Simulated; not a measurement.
A structure of Bi2Te3 on InTe (InTe a predicted or substrate-bound sheet, here free; layers strained to one cell) off equilibrium:

```
CELL_PARAMETERS angstrom
      4.31236     0.00000     0.00000
     -2.15618     3.73461     0.00000
      0.00000     0.00000    34.08000
ATOMIC_POSITIONS crystal
  Te 0.66667 0.33333 0.26408
  In 0.33333 0.66667 0.30458
  In 0.33333 0.66667 0.38732
  Te 0.66667 0.33333 0.42782
  Te 0.66667 0.33333 0.51878
  Bi 0.33333 0.66667 0.56866
  Te 0.00000 0.00000 0.62735
  Bi 0.66667 0.33333 0.68603
  Te 0.33333 0.66667 0.73592
```

Level of theory: PBE+D3(BJ) (plane waves to 420 eV, PAW). No spin–orbit coupling. Its k-point mesh 9×9×1, Fermi–Dirac width 0.01 eV. A dipole correction is on.

**Question.** What forces act on the atoms (eV/Å, in the order given)?

**Answer.** 
```csv
atom,Fx,Fy,Fz
Te1,0.000,0.000,-0.137
In2,0.000,0.000,0.216
In3,0.000,0.000,-0.547
Te4,0.000,0.000,-0.723
Te5,0.000,0.000,0.460
Bi6,0.000,0.000,0.457
Te7,0.000,0.000,-0.029
Bi8,0.000,0.000,-0.095
Te9,0.000,0.000,0.399
```
